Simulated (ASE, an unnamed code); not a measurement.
A thermal frame of LaB6 (CaB6 type), cell La8B48, with the crystal as the starting point [in the CHGNet run: it stayed crystalline; mean temperature 299 K (target 300 K); density 4.67 g/cm³], from MD with the machine-learned potential CHGNet 0.3.0 in ASE at 300 K. Level of theory: PBE (plane waves, PAW; the unnamed code).

```yaml
plane_wave_cutoff: 420 eV
k-points: one point, (1/4, 1/4, 1/4)
Fermi-Dirac width: 0.086 eV
spin: not polarised; no spin-orbit coupling
```

A check of the k-sampling: on the last frame of the same run a denser mesh moved the PBE forces by 0.054 eV/Å rms, the static pressure by -0.12 GPa and the free energy by 1 meV/atom. CHGNet's forces on these frames are only 0.62 times the DFT ones, so the atoms are displaced more than DFT's own dynamics would at this temperature.

```yaml
crystal:
  lattice:
    - [8.33974, 0.00000, 0.00000]
    - [0.00000, 8.33974, 0.00000]
    - [0.00000, 0.00000, 8.33974]
  atoms:
    - { symbol: La, position: [0.98754, 0.00911, 0.02860] }
    - { symbol: B, position: [0.35866, 0.23842, 0.26161] }
    - { symbol: B, position: [0.22385, 0.07540, 0.28472] }
    - { symbol: B, position: [0.20521, 0.36966, 0.28743] }
    - { symbol: B, position: [0.06545, 0.21265, 0.27858] }
    - { symbol: B, position: [0.21252, 0.22329, 0.42364] }
    - { symbol: B, position: [0.21374, 0.22071, 0.13283] }
    - { symbol: La, position: [0.95723, 0.99469, 0.52529] }
    - { symbol: B, position: [0.36914, 0.22326, 0.78887] }
    - { symbol: B, position: [0.23044, 0.06382, 0.76659] }
    - { symbol: B, position: [0.20610, 0.37187, 0.78243] }
    - { symbol: B, position: [0.06008, 0.23570, 0.77900] }
    - { symbol: B, position: [0.21815, 0.22218, 0.93100] }
    - { symbol: B, position: [0.21817, 0.22029, 0.62073] }
    - { symbol: La, position: [0.97482, 0.48908, 0.02982] }
    - { symbol: B, position: [0.37568, 0.72357, 0.27419] }
    - { symbol: B, position: [0.22494, 0.58397, 0.27704] }
    - { symbol: B, position: [0.22201, 0.87892, 0.28801] }
    - { symbol: B, position: [0.07425, 0.73171, 0.28308] }
    - { symbol: B, position: [0.22393, 0.73146, 0.42363] }
    - { symbol: B, position: [0.21644, 0.73375, 0.12854] }
    - { symbol: La, position: [0.97873, 0.48454, 0.51274] }
    - { symbol: B, position: [0.36284, 0.71147, 0.77457] }
    - { symbol: B, position: [0.22438, 0.57071, 0.78828] }
    - { symbol: B, position: [0.20152, 0.86448, 0.77402] }
    - { symbol: B, position: [0.06589, 0.71481, 0.77909] }
    - { symbol: B, position: [0.21208, 0.72361, 0.93323] }
    - { symbol: B, position: [0.20693, 0.73235, 0.63102] }
    - { symbol: La, position: [0.48988, 0.96871, 0.01834] }
    - { symbol: B, position: [0.86408, 0.22515, 0.29647] }
    - { symbol: B, position: [0.70707, 0.07797, 0.27741] }
    - { symbol: B, position: [0.71644, 0.37711, 0.28491] }
    - { symbol: B, position: [0.56585, 0.22624, 0.26053] }
    - { symbol: B, position: [0.69985, 0.21979, 0.42667] }
    - { symbol: B, position: [0.72349, 0.23466, 0.13208] }
    - { symbol: La, position: [0.47820, 0.97569, 0.53686] }
    - { symbol: B, position: [0.86043, 0.22606, 0.76286] }
    - { symbol: B, position: [0.71396, 0.08250, 0.78465] }
    - { symbol: B, position: [0.71600, 0.37938, 0.80625] }
    - { symbol: B, position: [0.56528, 0.22645, 0.78359] }
    - { symbol: B, position: [0.72331, 0.22266, 0.93761] }
    - { symbol: B, position: [0.70093, 0.24647, 0.62820] }
    - { symbol: La, position: [0.46439, 0.49798, 0.05122] }
    - { symbol: B, position: [0.87515, 0.73135, 0.29031] }
    - { symbol: B, position: [0.71035, 0.57686, 0.27384] }
    - { symbol: B, position: [0.72894, 0.88172, 0.28707] }
    - { symbol: B, position: [0.57220, 0.73038, 0.27651] }
    - { symbol: B, position: [0.72717, 0.71543, 0.43687] }
    - { symbol: B, position: [0.71278, 0.73409, 0.13067] }
    - { symbol: La, position: [0.46679, 0.47712, 0.54508] }
    - { symbol: B, position: [0.86297, 0.71300, 0.77695] }
    - { symbol: B, position: [0.70806, 0.57916, 0.78355] }
    - { symbol: B, position: [0.72206, 0.87321, 0.78615] }
    - { symbol: B, position: [0.55589, 0.73795, 0.76292] }
    - { symbol: B, position: [0.71783, 0.72700, 0.93197] }
    - { symbol: B, position: [0.71785, 0.70963, 0.63355] }
```

Problem. Give the forces on all atoms (eV/Å), the static pressure (no kinetic part).

Solution. 
```csv
atom,Fx Fy Fz
La1,-1.162 -1.790 -0.203
B2,2.206 -1.105 1.579
B3,-0.024 0.001 -0.384
B4,0.599 2.518 -1.176
B5,-0.770 1.065 0.347
B6,0.889 0.056 1.186
B7,-0.728 0.427 -1.605
La8,0.293 -0.766 0.376
B9,-1.037 -0.045 -0.691
B10,-1.360 1.334 0.748
B11,1.404 0.234 -0.467
B12,0.776 -1.245 -0.492
B13,-0.408 -0.262 -0.706
B14,-0.030 0.194 1.964
La15,-0.576 -0.433 -0.034
B16,-0.790 0.900 0.482
B17,-0.889 -1.924 0.372
B18,0.350 -0.010 -1.120
B19,-0.368 0.042 -0.520
B20,-0.059 -0.447 2.206
B21,0.262 0.050 0.699
La22,-0.504 -0.338 0.749
B23,-0.276 1.658 0.385
B24,-1.177 -0.569 -0.613
B25,1.576 1.997 1.112
B26,-1.242 -0.247 0.236
B27,0.393 0.418 -1.159
B28,0.946 -1.689 -1.701
La29,-0.946 0.304 0.358
B30,-0.223 -0.131 -1.293
B31,1.035 -0.203 0.245
B32,-0.254 0.101 -0.520
B33,-1.399 0.839 1.180
B34,0.403 1.289 0.878
B35,0.555 -0.665 0.260
La36,-0.620 -0.129 -0.413
B37,0.591 0.734 1.195
B38,0.549 -1.441 -0.505
B39,-0.636 0.135 -1.794
B40,0.163 0.550 0.411
B41,-0.027 0.555 -1.390
B42,0.642 -1.340 0.655
La43,0.103 -1.143 -1.223
B44,-0.806 -0.358 -0.729
B45,1.320 0.283 0.793
B46,-0.987 -1.028 -0.405
B47,0.216 0.275 1.054
B48,-0.606 0.631 -1.396
B49,1.430 -0.289 0.299
La50,-0.203 -0.226 -0.530
B51,0.772 0.840 0.677
B52,-0.144 -1.293 1.396
B53,-0.566 0.888 -0.802
B54,1.976 -0.826 1.315
B55,-0.349 0.170 -0.446
B56,-0.281 1.457 -0.842
```
- static pressure (no kinetic part) = 0.53 GPa
